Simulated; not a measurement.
```yaml
crystal:
  lattice:
    - [3.53735, 0.00000, 0.00000]
    - [-1.76867, 3.06343, 0.00000]
    - [0.00000, 0.00000, 5.71386]
  atoms:
    - { symbol: In, position: [0.66667, 0.33333, 0.50055] }
    - { symbol: In, position: [0.33333, 0.66667, 0.00055] }
    - { symbol: N, position: [0.66667, 0.33333, 0.87945] }
    - { symbol: N, position: [0.33333, 0.66667, 0.37945] }
```

Level of theory: PBEsol, rigid bands (plane waves, PAW, scalar-relativistic). Geometry: cell and atoms relaxed with PBEsol.

Question: Is this a good metal at this level?

Answer: No. No gap shows, but r2SCAN opens one on the same cell, so the missing gap may be the functional's error (that test had no spin-orbit coupling). N(E_F) = 0.0074 states/eV a cell at 300 K and the Drude plasma energy along the best axis is 0.21 eV, more than an order of magnitude under that of a simple or noble metal.

Spin-orbit coupling is left out; it can open or close a small gap.
